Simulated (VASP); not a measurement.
## KZnF3: energy against strain

KZnF3 (cubic perovskite, Pm-3m, 14.077 Å³/atom and stress up to 0.09 GPa in the relaxed cell, cube axes along x, y and z) under an equal strain ε along x and y, with z held. PBE in VASP (plane waves, PAW), 600 eV, 8×8×8 Γ-centred mesh, Gaussian smearing 0.05 eV; ions are relaxed, or left where forces stay under 0.02 eV/Å, within the symmetry of each cell. Against the start cell, which lies near the measured one, the relaxed cell differs by 6.0 % in volume; the values below rest on it. The energy still falls at first on stretching, though the computed stress is near zero: at a fixed cutoff the plane-wave basis grows with the cell, which the computed stress leaves out (Pulay stress). The linear term below thus mostly shows that relaxing by this stress left the cell slightly too small.

Here s stands for strain and y for E less E0.

```csv
strain (%),E less E0 (meV/atom)
-1.50,4.69
-1.00,2.34
-0.50,0.78
0.00,0.00
0.50,-0.05
1.00,0.61
1.50,1.92
3.00,?
```

Fit y of the 7 rows that show it with a parabola. Least squares gives y = 0.000 - 0.9000·s + 1.4695·s². Residuals (row less fit): 0.034, -0.030, -0.037, 0.000, 0.033, 0.040, -0.036; standard error 0.043 (degrees of freedom: 4). Twice the quadratic coefficient over the volume, 2 × 1.4695 meV × 10⁴ × 0.1602 / 14.077 Å³, is the elastic constants 2(C11 + C12) = 335 ± 4 GPa (± standard error of the fit, which holds the terms cut off).

Predict the withheld y at s = 3.00 from the fit, and compare with the calculation.

y = 0.000 - 0.9000 × 3.0 + 1.4695 × 3.0² = 10.526 meV/atom. The calculation gives 9.48 meV/atom, 1.046 meV/atom below the prediction (11.0 % of the range of y with this row included). The row lies outside the fitted rows, so this is an extrapolation. From the scatter of the fitted rows alone, a prediction at this place has a standard error of 0.165 meV/atom, so the miss is 6.3 times that.

A polynomial of degree 3 through the 12 other runs of the series gives 9.39 there, so most of the miss is curvature that the fit leaves out. The primitive cell can neither tilt nor turn polar against its symmetry, as such crystals can under strain. Rows are the converged runs of the series near zero and its far end, less any whose ions stayed unrelaxed beside relaxed ones; series whose fitted rows scatter by over a few per cent of the range, as at a crossing or softening among them, aren't shown in this form. Most that stay on the fit to the last digits aren't either.
